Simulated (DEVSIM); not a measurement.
Device: Cr/ZrO2/n-In0.53Ga0.47As capacitor, at 400 K.

Layer 1 from the left is ZrO2, thickness (nm) 14.0. Layer 2 from the left is In0.53Ga0.47As, thickness (nm) 17000, Nd (cm⁻³) 1.1e15.

Metal gate on the left, work function 4.5 eV. Fixed charge at the semiconductor interface -5e10 cm⁻² (in units of +e); interface traps 1.6e10 cm⁻² eV⁻¹, uniform in energy, neutral level at 0.5 of the gap above the valence band.

This is a model device: material constants are rounded textbook-type values typed into the input, and sizes, dopings and lifetimes were drawn at random. Values at 300 K; Nc and Nv go as T^1.5, mobilities as T to minus their exponent, the gap by Varshni's rule with the affinity fixed.

ZrO2: gap (eV) 5.7, affinity (eV) 2.6, permittivity 25. In0.53Ga0.47As: gap (eV) 0.74, affinity (eV) 4.51, permittivity 13.9, Nc (cm⁻³) 2.1e17, Nv (cm⁻³) 7.7e18, Varshni α (eV/K) 0.00035, Varshni β (K) 190.

DEVSIM, 1D Poisson equation in equilibrium, Boltzmann statistics, complete ionisation; no quantum confinement or tunnelling. Metal contacts follow the ideal Schottky-Mott rule: no Fermi-level pinning, no interface dipoles.

### Question
What does the simulation give for the flat-band voltage, the minimum of the low-frequency capacitance, the threshold voltage (band bending 2φF)?

### Answer
flat-band voltage -0.20 V; minimum of the low-frequency capacitance 0.0386 μF/cm²; threshold voltage (band bending 2φF) -0.40 V.
